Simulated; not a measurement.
Starting structure for the (111) surface of germanium, Sn on one of 1 surface atoms, Cl on every dangling bond (bottom of the slab: built like the top, H on every dangling bond, free).

```xyz
10
Lattice="4.0729 0.0000 0.0000 -2.0365 3.5273 0.0000 0.0000 0.0000 31.0000" Properties=species:S:1:pos:R:3 pbc="T T T"
Ge     0.0000     0.0000     9.6760
Ge     0.0000     2.3515    10.5073
Ge     0.0000     2.3515    13.0015
Ge     2.0365     1.1758    13.8329
Ge     2.0365     1.1758    16.3270
Ge     0.0000     0.0000    17.1584
Ge     0.0000     0.0000    19.6526
Sn     0.0000     2.3515    20.4840
H      0.0000     0.0000     8.1060
Cl     0.0000     2.3515    22.8940
```

Method: PBE (plane waves to 420 eV, PAW).

Model: 10-atom slab, 14.8 Å thick at the start with caps and adatoms, 8x8x1 mesh, Fermi-Dirac 0.025 eV, dipole correction, 2 atoms held, the rest relaxed; symmetry of the start imposed; no spin (no spin-polarised run to compare, though such a face may carry moments), no spin-orbit, no U. Held atoms (counted from 1): 4, 5.

Which atoms move most when this structure relaxes, how far, and what energy is gained?

the energy falls by 0.13 eV. In PBE it lies 0.02 eV a 1x1 cell over the lowest computed structure of the same composition (Sn on one of 1 atoms of the third shell, Cl on every dangling bond). Moves over a fifth of the largest (Å, atoms counted from 1):

| atom | Δx | Δy | Δz |
|---|---|---|---|
| Sn8 | 0.00 | 0.00 | 0.17 |
| Cl10 | 0.00 | 0.00 | 0.11 |
| H9 | 0.00 | 0.00 | 0.09 |
| Ge1 | 0.00 | 0.00 | 0.08 |

Path of the relaxation:

| step | E − E_final (eV) | largest force component (eV/Å) |
|---|---|---|
| 1 | 0.134 | 1.687 |
| 2 | 0.013 | 0.514 |
| 3 | 0.000 | 0.056 |
| 4 | 0.000 | 0.005 |
